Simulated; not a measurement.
# Amorphous Ge₂₇Te₂₇

It comes from a melt-quench run on a machine-learned potential (CHGNet), relaxed afterwards by DFT. The hot cell started wider than the set density and was brought back towards it in steps. It is the lowest in DFT energy of 4 quenches. It is a model cell: composition and starting density were chosen by hand, and all elements were melted together. No dispersion term was used. It was annealed in between by ab initio MD, 81 steps of 3.0 fs from 632 K.

Level of theory: PBE, scalar-relativistic without spin-orbit coupling, PAW (unnamed code default set, large-core Te) (plane waves to 420 eV). Geometry, pressure, stress and energy are those of the PBE run. Its sampling: a 2×2×2 Γ-centred mesh; Fermi-Dirac width 0.05 eV; no spin polarisation. The levels at the Fermi energy are partly filled. A closed spacing in one fast-quenched cell at PBE doesn't show the material to be a metal.

```yaml
number_of_atoms_in_the_cell: 54
Density (held, not predicted): 5.65 g/cm³
volume_per_atom: 29.42 Å³
Pressure on a 2×2×2 Γ-centred mesh: 1.37 GPa
Largest force and stress component on that mesh (the relaxation ran on one k-point at (1/4, 1/4, 1/4)): 0.27 eV/Å and 1.5 GPa
Energy relative to GeTe (R3m) (lowest mix at this level among the phases computed, not always the ambient ones): 15.5 kJ/mol-atom
Gap on a 2×2×2 Γ-centred mesh (PBE): within the smearing (under twice its width)
```

Neighbours within Ge-Ge 2.85 Å, Ge-Te 3.14 Å, Te-Te 3.31 Å count as bonded.

```json
{
 "Mean coordination of Ge": "3.70 (9 with 3, 17 with 4, 1 with 5)",
 "Mean coordination of Te": "3.04 (6 with 2, 14 with 3, 7 with 4)",
 "Mean Ge-Te bond": "2.814 Å (spread 0.107 Å, 82 counted)",
 "Mean Ge-Ge bond": "2.651 Å (spread 0.084 Å, 9 counted)"
}
```

Its density started from a set value of 5.65 g/cm³. The simulated quench (nominally 21 K/ps over its main leg) is rapid and tends to freeze in more defects than a deposited or slowly cooled glass has. One small periodic cell is one sample of the glass; other quenches scatter about these values. The volume was held where the preparation left it, at a PBE pressure of 1.4 GPa. Stress components on the final sampling reach 1.5 GPa. On a 2×2×2 Γ-centred mesh force components of up to 0.27 eV/Å stay, since the relaxation ran on one k-point at (1/4, 1/4, 1/4).
